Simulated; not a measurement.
Unnamed-code run on NbRu₃ (P4mm, 4 atoms in the cell): self-consistent single point.

Level of theory: LDA (PW92), default PAW files made with PBE (plane waves; the unnamed code).

The change in words: lattice scaled by 0.98; kpoints.mp_grid.grid: 9 9 9 → 17 17 17. Reference geometry:
```xyz
4
Lattice="3.8657 0.0000 0.0000 0.0000 3.8657 0.0000 0.0000 0.0000 3.8657" Properties=species:S:1:pos:R:3 pbc="T T T"
Nb     0.0000     0.0000     0.0500
Ru     0.0000     1.9328     1.9328
Ru     1.9328     0.0000     1.9328
Ru     1.9328     1.9328     0.0000
```

Reference input (self-consistent single point, DFT, LDA (PW92), plane waves, default PAW files made with PBE): basis.ecutwfc = 420 eV; kpoints.mp_grid.grid = 9 9 9; hamiltonian.xc = lda; hamiltonian.pseudopotentials = {kind: paw} (the program's default PAW files); scf.occupations.method = gaussian; scf.occupations.width = 0.1 eV. This run's input differs from it in these lines:

Unnamed-code input:
```diff
@@ -3,5 +3,5 @@
   lattice:
-    - [3.865684, 0.000000, 0.000000]
-    - [0.000000, 3.865684, 0.000000]
-    - [0.000000, 0.000000, 3.865684]
+    - [3.788370, 0.000000, 0.000000]
+    - [0.000000, 3.788370, 0.000000]
+    - [0.000000, 0.000000, 3.788370]
   atoms:
@@ -15,3 +15,3 @@
   mp_grid:
-    grid: [9, 9, 9]
+    grid: [17, 17, 17]
 hamiltonian:
```

Output (repeated stretches shortened):

```
SCF iter   1: F=—  HF=-21717.925360 eV  |F-HF|=—  |Δ(HF+E_count)|=         —  Δρ=9.68e-3  dr2=3.58e-2  ethr=1.77e-3  ⟨swp⟩=5.1  Hψ=52597  notcnv=0
all-band conjugate gradients solve this SCF's bands
preconditioner: auto → Kerker (q_TF=auto, 2.781 Å⁻¹)
SCF iter   2: F=—  HF=-21717.921796 eV  |F-HF|=—  |Δ(HF+E_count)|=   3.56e-3  Δρ=4.48e-3  dr2=6.98e-3  ethr=5.87e-5  ⟨swp⟩=1.6  Hψ=20987  notcnv=0
SCF iter   3: F=—  HF=-21717.920976 eV  |F-HF|=—  |Δ(HF+E_count)|=   8.20e-4  Δρ=6.22e-4  dr2=9.53e-5  ethr=1.14e-5  ⟨swp⟩=2.2  Hψ=20184  notcnv=0
SCF iter   4: F=—  HF=-21717.920970 eV  |F-HF|=—  |Δ(HF+E_count)|=   5.41e-6  Δρ=8.55e-5  dr2=3.79e-6  ethr=1.56e-7  ⟨swp⟩=2.2  Hψ=24288  notcnv=0
SCF iter   5: F=—  HF=-21717.920970 eV  |F-HF|=—  |Δ(HF+E_count)|=   8.45e-7  Δρ=3.13e-5  dr2=7.77e-7  ethr=6.21e-9  ⟨swp⟩=2.0  Hψ=23415  notcnv=0
SCF iter   6: F=-21717.920969 eV  HF=-21717.920969 eV  |F-HF|=1.20e-9  |Δ(HF+E_count)|=   1.16e-7  Δρ=5.00e-6  dr2=7.72e-9  ethr=1.64e-10  ⟨swp⟩=6.1  Hψ=63320  notcnv=0
SCF 1 converged in 6 iterations: F = -21717.920969 eV  dr2 = 7.72e-9
Free energy (F): -21717.920969 eV
Internal energy: -21717.902323 eV  (E = F + TS)
E sigma→0 (E₀):  -21717.911646 eV
Entropy (-TS):   -0.018647 eV (-4.662 meV/atom)
Fermi energy:    23.336170 eV
--- Forces (eV/Å), atoms counted from 1 ---
  atom   1  Nb     0.00000000     0.00000000    -0.48137330
  atom   2  Ru     0.00000000     0.00000000     0.25001200
  atom   3  Ru    -0.00000000     0.00000000     0.25001200
  atom   4  Ru    -0.00000000     0.00000000    -0.01866650
--- Stress (GPa, compression-positive) ---
       10.406075       0.000000       0.000000
        0.000000      10.406075       0.000000
        0.000000       0.000000      10.382647
  P = ⅓ Tr σ = 10.3983 GPa (103.983 kbar)
  The stress holds the Pulay correction. Without it, at fixed plane waves, as pw.x and ABINIT print it: P = 10.3705 GPa
```

The run converged in 6 iterations. Against the reference run the free energy drops by 1.6 meV/atom, the pressure goes from -8.43 to 10.40 GPa and the largest force goes from 0.322 to 0.481 eV/Å. The lattice and the k-mesh change together here, and an energy difference this small can come from the mesh as much as from the compression, so its sign doesn't tell which cell is lower in energy.

The starting cell comes from a database of computed structures (which also holds hypothetical and non-ambient phases and stackings), without a prior relaxation at this level. Its lattice was rescaled by up to half a per cent. One atom was moved a little off its site on purpose. For this run, on top of that: lattice scaled by 0.98. Spin polarisation is off. With a pressure of about 10 GPa the cell is away from its equilibrium volume at this level. The unnamed code's pressure includes its estimate of the finite-basis (Pulay) stress.

Cost on one core of a shared machine: roughly 50 s.
